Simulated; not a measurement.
```
CELL_PARAMETERS angstrom
     -5.33065    -6.34182    -4.96168
      5.33070     6.34476    -4.96538
      5.32759    -6.34216     4.96532
ATOMIC_POSITIONS crystal
  Li 0.56476 0.79512 0.35265
  Li 0.56476 0.29512 0.85265
  Li 0.06691 0.79545 0.85516
  Li 0.06691 0.29545 0.35516
  Li 0.19422 0.96352 0.64665
  Li 0.19422 0.46352 0.14665
  Li 0.69033 0.95993 0.14657
  Li 0.69033 0.45993 0.64657
  Li 0.06718 0.21495 0.77127
  Li 0.06718 0.71495 0.27127
  Li 0.56433 0.21131 0.27163
  Li 0.56433 0.71131 0.77163
  Li 0.69001 0.54600 0.22859
  Li 0.69001 0.04600 0.72859
  Li 0.19161 0.54471 0.72855
  Li 0.19161 0.04471 0.22855
  Al 0.43702 0.03845 0.47533
  Al 0.43702 0.53845 0.97533
  Al 0.93912 0.04029 0.97802
  Al 0.93912 0.54029 0.47802
  Al 0.81365 0.21155 0.52331
  Al 0.81365 0.71155 0.02331
  Al 0.31368 0.21074 0.02393
  Al 0.31368 0.71074 0.52393
  Al 0.93788 0.96243 0.39618
  Al 0.93788 0.46243 0.89618
  Al 0.43490 0.95898 0.89716
  Al 0.43490 0.45898 0.39716
  Al 0.31269 0.28823 0.60148
  Al 0.31269 0.78823 0.10148
  Ga 0.81428 0.29098 0.10368
  Ga 0.81428 0.79098 0.60368
  O  0.87383 0.10099 0.37379
  O  0.87383 0.60099 0.87379
  O  0.37496 0.10060 0.87538
  O  0.37496 0.60060 0.37538
  O  0.98580 0.75227 0.63150
  O  0.98580 0.25227 0.13150
  O  0.47401 0.74702 0.12482
  O  0.47401 0.24702 0.62482
  O  0.87505 0.01046 0.78014
  O  0.87505 0.51046 0.28014
  O  0.37189 0.99723 0.27284
  O  0.37189 0.49723 0.77284
  O  0.97651 0.85144 0.22533
  O  0.97651 0.35144 0.72533
  O  0.47477 0.84922 0.72684
  O  0.47477 0.34922 0.22684
  O  0.12208 0.10012 0.58159
  O  0.12208 0.60012 0.08159
  O  0.61656 0.09379 0.08443
  O  0.61656 0.59379 0.58443
  O  0.76515 0.78922 0.40952
  O  0.76515 0.28922 0.90952
  O  0.26692 0.78829 0.91657
  O  0.26692 0.28829 0.41657
  O  0.62337 0.04094 0.52060
  O  0.62337 0.54094 0.02060
  O  0.12353 0.03925 0.02062
  O  0.12353 0.53925 0.52062
  O  0.26979 0.85072 0.47798
  O  0.26979 0.35072 0.97798
  O  0.76920 0.85180 0.97787
  O  0.76920 0.35180 0.47787
```

Method: PBE (plane waves to 420 eV, PAW). Scalar-relativistic, without spin–orbit coupling; PBE gaps are too small against experiment. Its k-point mesh 3×3×3, Fermi–Dirac width 0.01 eV.

Q: Give the composition and order of this alloy cell, and its volume, bond lengths and gap.

A: A 64-atom cell of Li(Ga,Al)O2 started in the beta-NaFeO2 type (Pna2_1) structure, site fractions Ga 0.125, Al 0.875, short-range order -0.14 in the first shell of the mixed sites (0 is random, a negative value favours unlike neighbours), space group P1 at the end.
```
Property                                                                                                                                                                                                                   Value
----------------------------------------------  --------------------------------------------------------------------------------------------------------------------------------------------------------------------------------
volume per atom                                                                                                                                                                                                         10.48 Å³
Li–O bonds                                                                                                                                                                          2.012 Å on average, from 1.971 to 2.042 (64)
Al–O bonds                                                                                                                                                                          1.784 Å on average, from 1.777 to 1.789 (56)
shortest Al–Li distances, not bonds                                                                                                                                                 3.028 Å on average, from 3.015 to 3.037 (16)
Ga–O bonds                                                                                                                                                                           1.866 Å on average, from 1.861 to 1.871 (8)
check of the structure type                     Li, Al and Ga each keep four O neighbours, as in the beta-NaFeO2 type
PBE gap over the mesh and listed points off it                                                                                                                                                                           4.62 eV
```
